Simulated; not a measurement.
The density of states at the Fermi level in a series of structures.

Cell A: TaRu (CsCl type, Pm-3m), 2 atoms in the cell; this is a structure built by hand that this text hasn't matched to a measured one; spin state with r2SCAN: run without spin, k-point mesh 16×16×16 on the run's own vectors.
```
CELL_PARAMETERS angstrom
      3.15570     0.00000     0.00000
      0.00000     3.15570     0.00000
      0.00000     0.00000     3.15570
ATOMIC_POSITIONS crystal
  Ru 0.00000 0.00000 0.00000
  Ta 0.50000 0.50000 0.50000
```

Cell B: TaRu (P4/mmm), 2 atoms in the cell; this is a structure built by hand that this text hasn't matched to a measured one; spin state with r2SCAN: run without spin, k-point mesh 18×18×12 on the run's own vectors.
```
RuTa
1.0
    3.04399     0.00000     0.00000
    0.00000     3.04399     0.00000
    0.00000     0.00000     3.39439
Ru Ta
1 1
Direct
  0.00000   0.00000   0.00000
  0.50000   0.50000   0.50000
```

All numbers come from an electronic-structure code, plane waves with PAW, the program's default PAW set, cutoff 500 eV. The structures are at rest with r2SCAN. Neutral cells; Fermi-Dirac smearing of at most 0.10 eV in the solids, energies taken to zero width. The runs are scalar-relativistic, without spin-orbit coupling. A dispersion term ran beside these levels; it doesn't touch the electrons. Both spins, broadened by a Gaussian of 0.2 eV on the run's mesh.

Predict the density of states at the Fermi level (states/eV per atom) of each cell with r2SCAN.


```csv
cell,r2SCAN
A,1.3
B,0.90
```

With r2SCAN the value of A exceeds that of B by 0.4 states/eV per atom.
